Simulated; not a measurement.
A periodic model of liquid or glassy (it is in mid-quench) Si60C24N48: The frame is taken from the quench, at a set temperature of 2392 K (mean kinetic temperature of the ramp that ends there 2862 K), run with the CHGNet potential and a short-range wall. N atoms were pushed apart under 1.9 Å during the dynamics, to hinder bonds among them. The volume is set by the preparation, not predicted. It is a model cell: composition and starting density were chosen by hand, and all elements were melted together. Levels lie close to the Fermi energy in this frame, and no moments were tried. The stretch lasted under a few ps.

```xyz
132
Lattice="11.6437 0.0000 0.0000 0.0000 11.6437 0.0000 0.0000 0.0000 11.6437" Properties=species:S:1:pos:R:3 pbc="T T T"
Si     7.6314    11.6202     7.6556
Si     2.9988     6.0867     2.9291
Si     4.5174     1.8298     1.5134
Si     4.5624     6.0589     1.4094
Si     3.2946     6.0754     5.0832
Si     3.0098     2.8022     4.9854
Si     8.9941     1.4143     4.2362
Si    11.4495     3.5650    11.0670
Si     9.3428     1.1379     0.8188
Si     2.8080    10.3714    10.2882
Si    10.9016    10.1963     6.7880
Si    11.3126     5.7296     9.0231
Si     0.4435     5.5101     4.6920
Si     8.9410     0.8357    10.1185
Si     0.3275     3.6080     1.8449
Si     5.9342    10.7485     8.9912
Si     1.1828     2.1600     6.3533
Si     4.6242     8.7893     6.0005
Si     6.3558     1.1961     3.8764
Si     0.2106     8.1180     4.7644
Si    11.1223     8.1352    11.0513
Si     5.9176     1.6788     6.1949
Si     2.8768     1.8749     2.9640
Si     9.6293    10.4709     3.3983
Si     4.8236     8.7898     8.2481
Si    11.5290    10.9025    10.2709
Si     6.0245     4.6607     2.0006
Si     5.2493     3.6952     4.8767
Si     0.4259     6.4890     1.0636
Si     2.4688     9.4156     2.4528
Si     1.8204     6.4338     7.4824
Si     7.5757     7.3941     9.7093
Si     3.6947    11.4502     5.4497
Si     9.6999     8.7854     0.9107
Si     8.1942     7.2767     2.1052
Si     1.5635     8.4876     8.5191
Si     6.1195     3.3241    10.9163
Si     7.4386     7.9002     4.9524
Si     1.4861     5.5296    10.7988
Si     7.4999     9.8209     0.2025
Si     9.6029     1.6899     7.7881
Si     1.1233     2.8868     9.2331
Si     7.0108     0.3763     1.3016
Si     6.8212     4.3038     8.6700
Si     0.2442     1.1389     0.9141
Si     0.4315    10.4230     2.1119
Si     6.6823    10.4604     5.8775
Si     3.4999     4.1079    10.2748
Si    10.6884     3.3862     6.8217
Si    11.5425     0.6806     4.6320
Si     9.1222     8.3913     6.9755
Si     9.5705     5.7719     6.8777
Si     4.7246     6.7498     9.6109
Si     7.5366     5.1148     4.2267
Si     6.3220     7.5906     0.4423
Si     6.2132     6.4387     6.3418
Si     0.9426    11.4213     8.2319
Si     1.8953    10.1352     4.5125
Si     9.4383     3.8904     9.9518
Si     3.2139     7.8890    10.9796
C      4.2901    11.5875     9.8818
C      8.2268    11.5401     5.1826
C      3.5359     0.0218     3.5965
C      3.7469     5.9651     8.0218
C      8.3391     4.9923    10.8811
C      9.9386     4.2769     4.2673
C      1.1823     2.1498     2.1833
C      5.7857     7.2452     8.0747
C     10.4492     4.8280     5.4467
C     10.6440     4.6765     3.2241
C      4.4642     4.2257     1.1281
C      2.4669    11.0221     3.2189
C      3.2730     8.4468     9.0142
C      9.1718    10.5738     5.2335
C      8.6023     3.7373     3.9702
C      1.8123     3.8244    10.8478
C      4.6294     9.9525     0.8963
C      6.6331     4.5840     5.9127
C      8.0180     6.8522     6.6704
C      7.1940     2.8453     9.5016
C      4.0789     1.1976     9.5320
C      8.4664     2.4988     9.0659
C      7.0131     3.6702     6.6009
C      7.7369     5.1061     0.6229
N      5.7971    10.4549     0.4894
N      8.7112     0.0007     2.0326
N     10.3799     0.3831    10.7086
N      3.4820     9.4242     0.4878
N      1.4049     8.5212     3.8590
N     10.7485    11.4739     7.8466
N      7.7354     1.3063     0.0430
N      8.3044     2.6781     3.3916
N      1.4975     0.0900    10.0049
N      9.3388     4.1987     7.6852
N      3.7889     4.6759     7.9694
N      6.8874    11.1899     4.3086
N      9.8119     8.9704     2.7909
N      6.8916     3.8230     0.8107
N      1.2920     1.5226     8.0172
N     11.4948     3.9945     9.1057
N      4.7577     7.5325    11.2709
N     10.5511     7.3453     0.9834
N     10.7722     2.6411     0.8857
N     10.2329     1.7839     5.6582
N     11.1001    11.5372     3.1334
N      5.0454     4.7922    10.5334
N     11.4708     5.2041    11.4467
N      7.0889     6.1409     1.1104
N      1.7683     7.0911    11.5049
N      7.4827     0.0764     9.6130
N      4.5691     7.0005     5.5681
N      6.1657     4.4803     3.5645
N      9.1208     9.0884     5.4195
N      5.9146     1.4241     2.2293
N      5.0607     1.8066     4.9628
N     11.3359     9.7481    11.4221
N      1.3278     5.3509     2.9590
N      7.3142     8.5467     1.5539
N      1.2680     6.0459     8.8945
N      7.1254     8.6572    10.7461
N      1.2565     8.1788     7.0172
N      7.9832     6.8155     3.8861
N      3.4667     9.8559     5.1971
N      7.6845     5.5386     9.8596
N     10.5700     6.7205     7.9718
N      5.3649    11.2404     6.3310
N      4.4453     3.0590     0.3364
N      0.9078    11.3107     5.5807
N      3.8008     4.2591     4.8694
N      3.4225     2.2691     9.1140
N     10.2837     5.1309     2.0731
N      1.7289     5.5736     5.7538
```

Calculation: PBE, scalar-relativistic without spin-orbit coupling (plane waves to 420 eV, PAW). Sampling: the zone centre alone; Fermi-Dirac width 0.1 eV; no spin polarisation. One k-point is coarse where levels lie close to the Fermi energy, as here: forces can move by some tenths of an eV/Å on a denser mesh.

What static pressure (without the ions' kinetic part) does the frame have on this sampling and cutoff?

10.84 GPa

Give the forces on the atoms.


```
atom     Fx     Fy     Fz
----  -----  -----  -----
Si1    1.11   1.67   1.44
Si2   -2.71   0.41  -0.96
Si3   -3.31   0.01  -0.36
Si4   -3.66   1.03  -1.29
Si5   -0.69  -2.63  -0.16
Si6   -2.55  -2.19   1.21
Si7    1.30  -1.36   3.46
Si8   -0.69  -2.27  -0.42
Si9    0.43   0.27   1.25
Si10   0.24   2.06  -1.28
Si11  -0.51  -1.03  -2.14
Si12  -2.41  -0.15   0.89
Si13  -1.18   1.22  -2.09
Si14  -5.29   0.75  -0.99
Si15  -0.83   2.45   2.22
Si16  -0.12   1.94   1.55
Si17  -0.18   0.48   0.36
Si18  -0.98  -0.14  -1.21
Si19   0.64  -1.00  -0.31
Si20  -4.49  -2.51   3.86
Si21   1.36  -2.39  -4.66
Si22   7.44  -2.86  11.92
Si23  -1.67  -1.19  -0.51
Si24  -0.21   3.02  -1.16
Si25   1.73   1.40  -1.43
Si26   1.31   0.74   0.46
Si27  -0.41  -1.72  -2.60
Si28   6.39   0.95  -1.53
Si29  -2.10  -1.71   2.06
Si30   0.50  -3.83  -3.24
Si31   2.40   1.18  -6.97
Si32  -0.17  -0.42  -3.75
Si33   4.39   2.98   1.85
Si34  -1.54   3.42   3.92
Si35   1.73  -1.60   3.09
Si36  -1.72   4.24   4.33
Si37  -0.36   0.30   1.53
Si38   0.81   3.41   3.22
Si39   0.76   1.13  -3.23
Si40   1.69   0.82   2.01
Si41  -0.82  -3.00  -1.00
Si42   1.91  -2.30   0.23
Si43   1.01  -1.18  -0.24
Si44  -0.62   2.13  -2.95
Si45   1.59   0.15   1.56
Si46  -0.53   1.76  -1.89
Si47   0.84  -2.98  -0.93
Si48   0.48  -3.35  -1.27
Si49   0.74  -0.15  -0.93
Si50   0.13   2.19   1.23
Si51   0.14  -0.45   2.73
Si52  -0.62  -0.63   0.96
Si53   0.68  -3.79  -1.43
Si54   0.52   2.10   2.01
Si55  -0.70   2.07  -0.81
Si56  -1.05   0.78   2.38
Si57   0.97   1.43  -0.54
Si58  -2.89  -2.67   6.46
Si59   0.69  -1.00  -1.58
Si60  -3.54   2.71  -0.48
C61    1.45  -2.01  -0.92
C62   -3.45   2.50  -1.28
C63    2.18   6.33   0.44
C64   -1.90  -4.19   0.26
C65   -0.23  -0.26   2.41
C66   -2.59  -2.00   2.47
C67    2.42  -1.64   1.01
C68    1.52  -0.92   2.94
C69    1.43   0.90   1.52
C70    0.08   0.56  -4.77
C71   -1.78  -0.26   1.19
C72   -2.46  -0.87  -5.65
C73   -0.63   0.82   4.25
C74    5.10  -4.95  -0.73
C75    3.35   4.31   1.73
C76    2.35  -2.32  -1.26
C77    1.43   0.70  -0.17
C78   -4.50   9.45  -7.66
C79    2.08   0.80  -0.78
C80   -1.91  -0.60   1.22
C81   -4.22   4.59  -1.76
C82    1.78  -2.56   2.73
C83    2.44  -8.84   9.13
C84    2.13  -5.67  -4.35
N85   -1.95   1.25   0.93
N86   -0.71   0.39   1.55
N87   -1.21   1.43   1.58
N88   -0.31   1.79   0.31
N89    3.70   3.32  -2.13
N90    0.80   1.72   2.87
N91    3.05   0.27   0.51
N92   -1.49  -2.68  -2.59
N93   -1.36  -2.89   0.96
N94   -0.57   2.66  -0.25
N95    0.07   2.94   0.38
N96    1.45   0.33  -1.18
N97    0.16  -1.10  -2.72
N98    3.58   1.81  -0.54
N99   -0.62   1.15  -1.69
N100  -0.93  -0.11  -1.51
N101   3.74  -2.55  -0.08
N102   2.80  -0.02  -1.33
N103  -1.26  -1.11  -0.52
N104  -1.23  -0.82  -2.10
N105  -0.45  -1.31   0.97
N106   1.86   1.40  -3.08
N107   1.49   4.56   0.21
N108   1.29   1.19   1.93
N109  -0.60  -0.46   1.14
N110  -0.94  -3.56  -2.75
N111   1.63   1.64   1.01
N112  -1.91  -1.15   1.37
N113  -3.92   0.11  -1.69
N114   3.46  -2.01   0.47
N115  -5.49   4.76  -8.78
N116   0.00  -1.10   2.37
N117   0.77   0.56  -0.63
N118  -2.76   1.21  -0.12
N119   0.90  -0.42   5.80
N120  -1.39  -3.65  -1.88
N121   0.30  -3.73  -4.44
N122   0.89  -3.86  -5.14
N123  -0.39  -4.84   1.85
N124  -1.00   3.70  -1.01
N125  -2.38   0.17  -2.82
N126  -6.37   4.04   0.66
N127   1.05   1.02  -1.83
N128   0.17  -2.13  -0.27
N129  -2.73   3.24   1.04
N130   4.06  -2.60   3.26
N131   1.64  -0.60   0.74
N132   1.60   1.47   3.40
```
(forces in eV/Å)
